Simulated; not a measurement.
Strongest site found for Ag on several surfaces, against an atom of fcc Ag.

Host crystals: wurtzite AlN, with a band gap; rock-salt MgO, with a band gap; monolayer 1H MoS2, with a band gap; 4H silicon carbide, with a band gap (PBE, scalar-relativistic without spin-orbit coupling).

Calculation: PBE (plane waves to 420 eV, PAW).

Counted are starts at which the adsorbate stayed whole and on top. Thin slabs; no dispersion, zero-point or thermal terms; negative values mean that Ag is held more strongly than in fcc Ag, and an atom with a positive value can still be bound against a free Ag atom.

```csv
"surface, area an adsorbate",bonded to,E_ads (eV),shortest bond to the host (Å)
"wurtzite AlN (10-10) (Al + N on top), 31 Å²",Al + N,1.15,(withheld)
"rock-salt MgO (100) (Mg + O on top), 36 Å²",O (on top of it; 4 Mg farther off),2.20,(withheld)
"fcc Pt (111), 27 Å²",3 Pt,0.16,(withheld)
"fcc Pd (111), 27 Å²",3 Pd,(withheld),2.71
"4H silicon carbide (0001) (H on every top atom), 33 Å²",H,(withheld),2.08
"fcc Ag (111), 30 Å²",3 Ag,0.69,2.77
"bcc Ta (110), 31 Å²",4 Ta,-0.42,2.78
"monolayer 1H MoS2 basal plane, 79 Å²",3 S,2.00,2.75
```

Problem. Complete the blanks.

Solution. 
- wurtzite AlN (10-10) (Al + N on top), 31 Å², shortest bond to the host (Å): 2.24
- rock-salt MgO (100) (Mg + O on top), 36 Å², shortest bond to the host (Å): 2.44
- fcc Pt (111), 27 Å², shortest bond to the host (Å): 2.73
- fcc Pd (111), 27 Å², E_ads (eV): 0.23
- 4H silicon carbide (0001) (H on every top atom), 33 Å², E_ads (eV): 2.42
